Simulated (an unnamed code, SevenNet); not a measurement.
For Ge (P6₃/mmc, No. 194, 8 atoms in the cell; start mp-1091415; another form than the element's usual one), the machine-learned potential SevenNet-l3i5 (trained on PBE and PBE+U data) gives:

```
Item                    Value
-------------------  --------
lattice constant a    4.064 Å
lattice parameter c  13.339 Å
```

What does r²SCAN+rVV10 (plane waves, PAW; the unnamed code) give for the same quantities?


- lattice constant a: 3.988 Å (drops by 1.9 %)
- lattice parameter c: 13.105 Å (drops by 1.8 %)

Changes are worked out from the printed values.

Unless a cell is named, each level is at its own relaxed cell (SevenNet-l3i5 23.85, r²SCAN+rVV10 22.56 Å³/atom).

Caveats: the relaxation could not lower the start's symmetry, so the cell can be a saddle point above a distorted one (SevenNet-l3i5). The unnamed code's density-functional and Hartree–Fock values are scalar-relativistic unless marked +SOC, with PAW data made under PBE.

A start named mp-… is a Materials Project structure, which need not be a measured phase.
